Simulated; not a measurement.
An ideal cubic perovskite cell is held by its symmetry; such compounds can tilt or shift off centre at room temperature.

# Evanescent states of KNbO$_{3}$ (Pm-3m, cubic perovskite, 5 atoms a cell, 13.1 Å³ an atom, -5 GPa at this level) along the normal of (001)

Level of theory: r2SCAN (plane waves, PAW).

No gap correction and no spin-orbit coupling; mid-gap is the computed energy nearest the middle.

Energies count from the valence-band top; κ is the least over a 8×8 mesh across the current.

```tsv
E (eV)	κ (1/Å)	where
0.05	0.116	off Γ
0.15	0.200	off Γ
0.25	0.209	Γ
0.35	0.216	Γ
0.45	___	Γ
0.55	___	Γ
0.65	___	Γ
0.75	___	Γ
0.85	___	Γ
0.95	___	Γ
1.05	___	Γ
1.15	___	Γ
1.25	___	Γ
1.35	___	Γ
1.45	___	Γ
1.55	0.150	Γ
1.65	0.128	Γ
1.75	0.099	Γ
1.85	0.053	Γ
```

Question: Complete the blanks.

Answer: 
- 0.45, κ (1/Å): 0.222
- 0.55, κ (1/Å): 0.228
- 0.65, κ (1/Å): 0.233
- 0.75, κ (1/Å): 0.234
- 0.85, κ (1/Å): 0.229
- 0.95, κ (1/Å): 0.223
- 1.05, κ (1/Å): 0.215
- 1.15, κ (1/Å): 0.206
- 1.25, κ (1/Å): 0.196
- 1.35, κ (1/Å): 0.183
- 1.45, κ (1/Å): 0.168
